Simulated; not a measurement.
# A computed series for ZrB2: response to strain

Take ZrB2 (space group P6/mmm, No. 191; a = 3.171 Å, c = 3.542 Å; relaxed with 0.1 eV smearing) as the base. Axes: x lies along a and z along c of the hexagonal cell.

Strains are applied to the cell and any free atomic positions relax.

The values are results of PBE, spin-orbit coupling left out, not measurements.

Notes on the quantities. energy relative to the base: free energy F.

```csv
uniaxial strain ε_xx (%),energy relative to the base (meV/atom)
0,0.0
0.5,0.4
1,1.8
1.5,?
2,6.9
2.5,10.7
3,15.3
```

Fit ΔE = Aε² + Bε³ (ε in %) to the rows shown and predict the withheld row.

Least squares on the printed values gives A = 1.78 and B = -0.028 meV/atom (largest residual 0.0 meV/atom); this predicts 3.9 meV/atom, and the run gives 3.9 meV/atom, in agreement.

Whether these cells are dynamically stable was not tested. The final runs are not spin-polarised.
